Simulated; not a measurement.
Coverage and cell size: C on the 1x1 (111) surface of fcc Ag, one adsorbate a cell, in each cell the lowest of the starts that converged. Energies against an atom of graphite, without dispersion, zero-point or thermal terms; small cells hold the layer to their symmetry. A negative adsorption energy means that the adsorbate is more stable on the surface than in its reference.

Computed with PBE (plane waves to 420 eV, PAW).

| area an adsorbate, end state | atoms | E_ads (eV) | height (Å) | Δ work function (eV) | rough cost |
|---|---|---|---|---|---|
| 7 Å², bonded to 3 Ag | 5 | 5.06 | 1.33 | ? | roughly 12 core-minutes |
| 15 Å², bonded to 3 Ag | 9 | 4.69 | 1.11 | ? | very roughly 40 core-minutes |
| 30 Å², bonded to 3 Ag | 17 | 4.38 | 1.05 | 0.89 | around 50 core-minutes (rough) |

Task: Some entries are withheld; supply them.

Result: 
- 7 Å², bonded to 3 Ag, Δ work function (eV): 2.18
- 15 Å², bonded to 3 Ag, Δ work function (eV): 1.38
